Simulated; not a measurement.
Consider Ag-vacancy pair (Ag on one host Cu site, one Cu site vacant) in fcc Cu, neutral cell. The step: direct exchange of Ag with the vacancy (Ag-vacancy distance between ideal sites 2.57 Å throughout); the atom moves 2.22 Å along (0.00, 0.43, 0.43) of the unit cell; the moving atom starts with neighbours 4 Cu at 2.58, 2 Cu at 2.63, 4 Cu at 2.68, Cu at 2.75 Å and ends with 4 Cu at 2.58, 2 Cu at 2.63, 4 Cu at 2.68, Cu at 2.75 Å. A PBE band (plane-wave PAW, a 2×2×2 k-point mesh shifted by half a step, 32 host sites, 17 SCF runs with any check of the saddle's order, static, no finite-size correction) gives a forward barrier of 0.41 eV. The saddle point's order was not checked, and it lies on a symmetry element of the cell, where a band can be held. Forms of the defect that were not tried may lie lower.

Single points at the band's start and saddle point can refine it. Rough cost of one point, in units of the band's mean SCF on the same machine:

```tsv
Level	Cost of one point
PBE, a 4×4×4 k-point mesh shifted by half a step	about 7
r2SCAN at 500 eV, a 2×2×2 k-point mesh shifted by half a step	about 3
```

**Question.** Which of these move the barrier by more than 0.1 eV, and how far does each move it?

**Answer.** PBE, a 4×4×4 k-point mesh shifted by half a step: +0.19 eV; r2SCAN at 500 eV, a 2×2×2 k-point mesh shifted by half a step: 0.00 eV. Each functional is compared with PBE at the same k-points.

The program is a quantum-chemistry and plane-wave code.
